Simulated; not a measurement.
Base system: ZnF2 in the rutile structure (space group P4_2/mnm, No. 136; a = 4.801 Å, c = 3.175 Å). Axes: x, y, z lie along a, b, c of the conventional cell.

Computed with Kohn–Sham DFT with the PBE functional, run with PAW and 420 eV plane waves, spin-orbit coupling left out.

Perturbation: uniaxial strain ε_xx = −1.20 %, all other strain components held at zero, atoms relaxed at fixed cell.

**Question.** Predict the stress tensor and what it implies for the stiffness.

**Answer.** Stress of the strained cell less that of the base (GPa, compression positive):
```
   1.37    0.00    0.00
   0.00    1.00    0.00
   0.00    0.00    1.00
```

Then −Δσ_ii/ε with ε = -0.0120 gives relaxed-ion elastic constants: C11 ≈ 114 GPa, C12 ≈ 83 GPa and C13 ≈ 84 GPa.

No phonon test of stability was made.
